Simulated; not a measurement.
# Mg2Si: pressure series

Take Mg₂Si (space group Fm-3m, No. 225) as the base.

```yaml
crystal:
  lattice:
    - [0.00000, 3.16894, 3.16894]
    - [3.16894, 0.00000, 3.16894]
    - [3.16894, 3.16894, 0.00000]
  atoms:
    - { symbol: Si, position: [0.00000, 0.00000, 0.00000] }
    - { symbol: Mg, position: [0.25000, 0.25000, 0.25000] }
    - { symbol: Mg, position: [0.75000, 0.75000, 0.75000] }
```

Cell and atoms are relaxed at each pressure.

Levels (PAW): r2SCAN (500 eV, no SOC); HSE06 (420 eV, no SOC).

Band gaps by level, all at the geometries relaxed with r2SCAN:

```tsv
case	r2SCAN	HSE06
base	0.45 eV	0.56 eV
pressure −2 GPa	0.49 eV	(withheld)
pressure −1 GPa	0.47 eV	0.58 eV
pressure 0.9 GPa	0.43 eV	0.55 eV
pressure 2.1 GPa	0.41 eV	(withheld)
pressure 15 GPa	0.20 eV	(withheld)
pressure 22.5 GPa	0.10 eV	(withheld)
pressure 30 GPa	zero	0.14 eV
```

Question: What belongs in the blanks?

Answer: 
- pressure −2 GPa, HSE06: 0.60 eV
- pressure 2.1 GPa, HSE06: 0.53 eV
- pressure 15 GPa, HSE06: 0.33 eV
- pressure 22.5 GPa, HSE06: 0.23 eV

Single points use the geometry relaxed with r2SCAN. HSE06 was sampled on its mesh, a few special points and the semilocal edge points, so its gap is an upper bound. Load acts through the strain it causes; cell and atoms are relaxed under it. Whether these cells are dynamically stable was not tested. No other phases were tried under pressure. All final runs are without spin polarisation. Gaps under 0.05 eV, about the width of the smearing, are given as zero. The zero or small gap of Mg2Si under pressure 15 GPa, Mg2Si under pressure 22.5 GPa and Mg2Si under pressure 30 GPa can change with the level of theory.
